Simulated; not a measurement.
A bare PbTe wire along [100], square section, 18 atoms a period, stretched and compressed along its axis from its relaxed period of 6.486 Å, atoms relaxed at each length.

Computed with PBE (plane waves to 420 eV, PAW). Mesh 1×1×6. No spin polarisation. It repeats along c; a and b span vacuum. An idealised model, cut from the bulk lattice. It keeps the symmetry and period of its start, so it need not be a minimum against all distortions. Values not marked SOC lack spin–orbit coupling. On relaxing, bonds broke or formed, so the name tells the start alone. Buckling under compression is shut out by symmetry and the short period. Energies are free energies at a Fermi–Dirac width of 0.02 eV, from the unstrained cell.

```
strain (%)  energy (meV a period)  axial force (nN)  PBE gap (eV)
----------  ---------------------  ----------------  ------------
-3.0                         +236             -4.12          0.77
-1.5                          +56             -1.87          0.89
0.0                             0             -0.01          0.99
+1.5                          +47             +1.50          1.09
+3.0                         +178             +2.76          1.15
+6.0                         +631             +4.55          1.08
```

The slope of the force at zero strain is 110 nN.
